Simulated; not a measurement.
Starting geometry of a relaxation of a model of amorphous Cu10Ni10Pd10Pt10P10, as a machine-learned potential (CHGNet) left it. It is a model cell: composition and starting density were chosen by hand, and all elements were melted together.

```
CELL_PARAMETERS angstrom
      8.80299     0.00000     0.00000
      0.00000     8.80299     0.00000
      0.00000     0.00000     8.80299
ATOMIC_POSITIONS crystal
  Cu 0.79541 0.22212 0.43066
  Cu 0.54651 0.85306 0.23843
  Cu 0.34570 0.57589 0.61152
  Cu 0.81813 0.02723 0.20854
  Cu 0.58909 0.55739 0.18425
  Cu 0.59425 0.52838 0.74246
  Cu 0.87951 0.19993 0.94727
  Cu 0.32380 0.02996 0.80616
  Cu 0.48745 0.80528 0.75096
  Cu 0.37084 0.38069 0.17360
  Ni 0.06629 0.52334 0.62212
  Ni 0.37528 0.31988 0.76963
  Ni 0.18703 0.23542 0.98678
  Ni 0.99754 0.77966 0.52422
  Ni 0.16526 0.73601 0.79670
  Ni 0.79536 0.75705 0.12911
  Ni 0.36148 0.15303 0.53972
  Ni 0.07012 0.80678 0.22839
  Ni 0.62687 0.27834 0.87147
  Ni 0.13069 0.51512 0.10274
  Pd 0.65853 0.26806 0.16714
  Pd 0.32059 0.85244 0.04665
  Pd 0.82661 0.50575 0.34222
  Pd 0.60721 0.99671 0.48635
  Pd 0.78933 0.76616 0.82397
  Pd 0.62393 0.00050 0.97132
  Pd 0.33172 0.65140 0.30504
  Pd 0.82814 0.48721 0.99739
  Pd 0.83401 0.04648 0.69282
  Pd 0.99138 0.27311 0.20647
  Pt 0.29957 0.86443 0.53366
  Pt 0.59890 0.68793 0.48543
  Pt 0.20847 0.36648 0.41440
  Pt 0.05330 0.05955 0.42876
  Pt 0.39781 0.09935 0.25138
  Pt 0.03761 0.95988 0.96250
  Pt 0.10553 0.22210 0.69501
  Pt 0.83313 0.36173 0.68814
  Pt 0.38486 0.56765 0.93983
  Pt 0.52330 0.39003 0.43937
  P  0.15077 0.05129 0.18552
  P  0.43702 0.19112 0.99664
  P  0.80195 0.82495 0.36991
  P  0.09715 0.95064 0.67938
  P  0.57693 0.74155 0.99592
  P  0.08002 0.58770 0.36720
  P  0.00086 0.69576 0.00129
  P  0.16811 0.45644 0.84073
  P  0.82539 0.60995 0.61491
  P  0.59208 0.22374 0.63080
```

These are PBE, scalar-relativistic without spin-orbit coupling (plane waves to 420 eV, PAW) values and carry that method's errors. Sampling: one k-point at (1/4, 1/4, 1/4); Fermi-Dirac width 0.1 eV; no spin polarisation. One k-point is coarse where levels lie close to the Fermi energy, as here: forces can move by some tenths of an eV/Å on a denser mesh. The cell may change its volume, not its shape.

Bonds are counted up to Cu-Cu 3.14 Å, Cu-Ni 3.08 Å, Cu-Pd 3.36 Å, Cu-Pt 3.32 Å, Cu-P 2.86 Å, Ni-Ni 2.92 Å, Ni-Pd 3.22 Å, Ni-Pt 3.22 Å, Ni-P 2.62 Å, Pd-Pd 3.16 Å, Pd-Pt 3.32 Å, Pd-P 2.68 Å, Pt-Pt 3.20 Å, Pt-P 2.72 Å, P-P 2.57 Å.

**Question.** What does the relaxation do?

**Answer.** The energy falls by 33 meV/atom in 29 steps, and the largest force component goes from 0.73 to 0.022 eV/Å. The run converged. The volume changes by +2.3 %, to 697.6 Å³ (the energy change holds a step of up to some meV/atom where a fresh plane-wave basis is taken at the new cell). Stress components of up to 0.6 GPa stay. Mean coordination at one set of cut-offs (metal atoms count anions alone where O, N, F or Cl are present): Cu 11.30 to 10.80, Ni 10.90 to 10.80, Pd 11.90 to 11.30, Pt 11.50 to 11.70, P 7.40 to 7.40.

**Question.** Which 6 atoms move most, and how (Å, apart from the cell's own change and a common shift)?

**Answer.** 
```csv
atom,dx,dy,dz
Cu4,-0.02,0.50,-1.11
Cu7,0.49,0.77,-0.39
P43,0.33,0.87,-0.21
P46,0.05,-0.69,-0.62
Ni18,-0.43,-0.52,0.48
Pd29,-0.55,-0.13,0.57
```
